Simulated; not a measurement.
```xyz
46
Lattice="25.0000 0.0000 0.0000 0.0000 28.0000 0.0000 0.0000 0.0000 3.9148" Properties=species:S:1:pos:R:3 pbc="T T T"
Si     6.7126    13.3359     3.9148
Si     6.7126    14.6641     1.9574
Si     8.6600    10.6229     1.9574
Si     8.6333    11.9616     0.0000
Si     8.6333    16.0384     1.9574
Si     8.6600    17.3771     0.0000
Si    10.5846     7.8910     0.0000
Si    10.5678     9.2319     1.9574
Si    10.5687    13.3234     0.0000
Si    10.5687    14.6766     1.9574
Si    10.5678    18.7681     0.0000
Si    10.5846    20.1090     1.9574
Si    12.5000     6.5187     0.0000
Si    12.5000    10.5977     1.9574
Si    12.5000    11.9516     0.0000
Si    12.5000    16.0484     1.9574
Si    12.5000    17.4023     0.0000
Si    12.5000    21.4813     1.9574
Si    14.4154     7.8910     0.0000
Si    14.4322     9.2319     1.9574
Si    14.4313    13.3234     0.0000
Si    14.4313    14.6766     1.9574
Si    14.4322    18.7681     0.0000
Si    14.4154    20.1090     1.9574
Si    16.3400    10.6229     1.9574
Si    16.3667    11.9616     3.9148
Si    16.3667    16.0384     1.9574
Si    16.3400    17.3771     3.9148
Si    18.2874    13.3359     0.0000
Si    18.2874    14.6641     1.9574
H      5.4971    12.4499     3.9148
H      5.4971    15.5501     1.9574
H      7.4306     9.7555     1.9574
H      7.4306    18.2445     0.0000
H      9.3492     7.0332     0.0000
H      9.3492    20.9668     1.9574
H     12.5000     5.5935     2.7583
H     12.5000     5.5935     1.1565
H     12.5000    22.4065     0.8009
H     12.5000    22.4065     3.1139
H     15.6508     7.0332     0.0000
H     15.6508    20.9668     1.9574
H     17.5694     9.7555     1.9574
H     17.5694    18.2445     0.0000
H     19.5029    12.4499     3.9148
H     19.5029    15.5501     1.9574
```

Level of theory: PBE (plane waves to 420 eV, PAW). Mesh 1×1×8. No spin polarisation. Isolated but for its images some 11 Å away. An idealised model, cut from the bulk lattice. Only distortions within the start's symmetry and period were free.

Q: Tabulate the two highest filled and two lowest empty levels along the axis, from the valence top.

A: 
```
k (2π/c)  v2 (eV)  v1 (eV)  c1 (eV)  c2 (eV)
--------  -------  -------  -------  -------
0.000       -0.21     0.00     1.23     1.54
0.042       -0.32    -0.11     1.36     1.65
0.083       -0.35    -0.32     1.72     1.90
0.125       -0.50    -0.38     2.12     2.20
0.167       -0.56    -0.50     2.26     2.55
0.208       -0.66    -0.64     2.34     2.36
0.250       -0.76    -0.76     2.16     2.16
0.292       -0.90    -0.81     2.00     2.01
0.333       -1.06    -0.89     1.89     1.89
0.375       -1.15    -0.98     1.82     1.82
0.417       -1.21    -1.08     1.79     1.81
0.458       -1.27    -1.20     1.79     1.85
0.500       -1.31    -1.31     1.84     1.84
```
